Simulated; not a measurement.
CaF2-ML on GaS (with S of the lower layer towards F of the upper; facing atoms over hollows or bridges; CaF2-ML a predicted or substrate-bound sheet, here free; layers strained to one cell; atoms relaxed without a dispersion term), space group P3m1.

```
CELL_PARAMETERS angstrom
      3.59134     0.00000     0.00000
     -1.79567     3.11019     0.00000
      0.00000     0.00000    27.64000
ATOMIC_POSITIONS crystal
  S  0.66667 0.33333 0.32134
  Ga 0.33333 0.66667 0.36118
  Ga 0.33333 0.66667 0.45054
  S  0.66667 0.33333 0.49031
  F  0.00000 0.00000 0.61008
  Ca 0.66667 0.33333 0.64495
  F  0.33333 0.66667 0.67986
```

The numbers are results of PBE (plane waves to 420 eV, PAW), not measurements. Spin–orbit coupling is left out; PBE gaps are too small against experiment. Its k-point mesh 9×9×1, Fermi–Dirac width 0.01 eV. A dipole correction is on.

Problem. List the levels next to the gap at Γ, from the top of the valence band (the table ends after a fixed count of bands, which can cut a degenerate set).

Solution. 
```
band  E − E_v (eV)
----  ------------
v4          -0.769
v3          -0.677
v2          -0.677
v1          -0.098
c1           2.616
c2           3.707
```
